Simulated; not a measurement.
## Effect of holes 5.0×10^21 cm⁻³ on KTaO3

The parent structure is KTaO3 in the cubic perovskite structure (space group Pm-3m, No. 221; a = 4.023 Å).

One thing is altered: 0.326 holes added to each cell, a density of 5.0×10^21 cm⁻³, with a uniform compensating background at fixed cell and a 300 K Fermi–Dirac width.

Method: Kohn–Sham DFT with the PBE functional, run with PAW and 420 eV plane waves, without spin-orbit coupling, earlier PAW set. k-mesh 12×12×12 (Γ-centred); smearing 0.0259 eV (Fermi–Dirac).

The gap between the host's bands rises by 0.19 eV, from 2.17 eV to 2.36 eV and the gap character is still indirect, R → Γ. The Fermi level relative to the doped band's edge (positive inside the band; to 0.05 eV) amounts to +0.15 eV.

Final structure:

```yaml
crystal:
  lattice:
    - [4.02318, 0.00000, 0.00000]
    - [0.00000, 4.02318, 0.00000]
    - [0.00000, 0.00000, 4.02318]
  atoms:
    - { symbol: K, position: [0.00000, 0.00000, 0.00000] }
    - { symbol: Ta, position: [0.50000, 0.50000, 0.50000] }
    - { symbol: O, position: [0.00000, 0.50000, 0.50000] }
    - { symbol: O, position: [0.50000, 0.50000, 0.00000] }
    - { symbol: O, position: [0.50000, 0.00000, 0.50000] }
```
Cell charge +0.325595.

Charged cell with a jellium background: band edges are those of the host's band count, energies are not comparable with the neutral cell, and many-body gap narrowing is missing. With Ta present, leaving out spin-orbit coupling can change the band edges. Whether these cells are dynamically stable was not tested.
